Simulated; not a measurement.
The reference is Rh in the fcc (Cu type) structure (space group Fm-3m, No. 225; a = 3.7816 Å; relaxed with 0.1 eV smearing). Axes: x, y, z lie along the cube axes.

Calculations: plane-wave PAW DFT at the PBEsol level (unnamed code 420 eV), spin-orbit coupling left out.

Strains are applied to the cell and any free atomic positions relax.

One change was made to it. Results:

```json
[
 {"quantity": "energy relative to the base (free energy F)", "base": "0 meV/atom", "after": "+2.6 meV/atom"},
 {"quantity": "shortest interatomic distance", "base": "2.674 Å", "after": "2.651 Å"},
 {"quantity": "pressure (mean of the normal stresses, compression positive)", "base": "0.0 GPa", "after": "0.1 GPa"}
]
```

What was done to the base?
A) tensor shear ε_xy = +0.86 %
B) tensor shear ε_xy = +0.57 %
C) tensor shear ε_xy = +2.00 %
D) tensor shear ε_xy = +1.43 %

A, tensor shear ε_xy = +0.86 %. For comparison, the energy relative to the base in the other runs: tensor shear ε_xy = +1.43 % gives +7.2 meV/atom; tensor shear ε_xy = +2.00 % gives +14 meV/atom; tensor shear ε_xy = +0.57 % gives +1.1 meV/atom.

Whether these cells are dynamically stable was not tested. All final runs are without spin polarisation.
